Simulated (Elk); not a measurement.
Elk run on TiS2 (P-3m1, 3 atoms in the cell): self-consistent single point.

Method of the run: PBEsol, all-electron FP-LAPW, Elk's shipped species files, default APW+lo basis run with Elk.

```
CELL_PARAMETERS angstrom
      1.66988    -2.89231     0.00000
      1.66988     2.89231     0.00000
      0.00000     0.00000     5.58258
ATOMIC_POSITIONS crystal
  Ti 0.00000 0.00000 0.00000
  S  0.33333 0.66667 0.25000
  S  0.66667 0.33333 0.75000
```

Reference input (self-consistent single point, DFT, PBE, all-electron FP-LAPW, Elk's shipped species files, default APW+lo basis): xctype = 20; swidth = 0.00367493 Ha; ngridk = 11 11 6; rmtscf = 0.92; maxscl = 100. This run's input differs from it in these lines:

```diff
@@ -4,3 +4,3 @@
 xctype
-  20
+  22
```

Output (repeated stretches shortened):

```
│ Self-consistent loop started │
│ Loop number : 1 │
 total energy                :     -1653.04279889
│ Loop number : 2 │
 total energy                :     -1653.10551908
RMS change in Kohn-Sham potential (target) :   0.4328915156     (  0.1000000000E-05)
Absolute change in total energy (target)   :   0.6272019101E-01 (  0.1000000000E-03)
│ Loop number : 3 │
 total energy                :     -1652.85803326
RMS change in Kohn-Sham potential (target) :   0.4264612141     (  0.1000000000E-05)
Absolute change in total energy (target)   :   0.2318057728     (  0.1000000000E-03)
│ Loop number : 4 │
   [... lines left out ...]
Absolute change in total energy (target)   :   0.3873525432E-03 (  0.1000000000E-03)
│ Loop number : 13 │
 total energy                :     -1650.22782967
RMS change in Kohn-Sham potential (target) :   0.1871374064E-05 (  0.1000000000E-05)
Absolute change in total energy (target)   :   0.1314237784E-04 (  0.1000000000E-03)
│ Loop number : 14 │
 total energy                :     -1650.22783773
RMS change in Kohn-Sham potential (target) :   0.2849216783E-06 (  0.1000000000E-05)
Absolute change in total energy (target)   :   0.1133852334E-04 (  0.1000000000E-03)
Convergence targets achieved

│ Loop number : 15 │

Energies :
 Fermi                       :     0.228726323765
 total energy                :     -1650.22783882

Density of states at Fermi energy :    14.41916141
 (states/Hartree/unit cell)

Estimated indirect band gap :   0.1248907863E-02
 from k-point     49 to k-point     69
Estimated direct band gap   :   0.1470194009E-01
 at k-point      2

Charges :
 core                        :    30.00000000
 valence                     :    24.00000000
 interstitial                :    6.016249532
 muffin-tins (core leakage)
  species :    1 (Ti)
   atom    1                 :    20.00063986     (  0.5211186149E-08)
  species :    2 (S)
   atom    1                 :    13.99155530     (  0.2278454092E-03)
   atom    2                 :    13.99155530     (  0.2278454092E-03)
 total in muffin-tins        :    47.98375047
 total calculated charge     :    53.99564519
 total charge                :    54.00000000
 error                       :   0.4354805070E-02

│ Self-consistent loop stopped │
```

The run converged in 15 iterations. The count includes the last loop, which Elk runs after its targets are met. 

The starting cell has typed, rounded lattice constants, without a prior relaxation at this level. Its lattice was rescaled by a random factor within 2.5 % of one. Spin polarisation is off, so a magnetic state, if there is one, cannot be reached. Values depend on the basis (sphere radii, cutoffs, local orbitals), which need not be converged. The log's line on a gap gives a spacing of levels on this mesh, which the program prints for metals too.
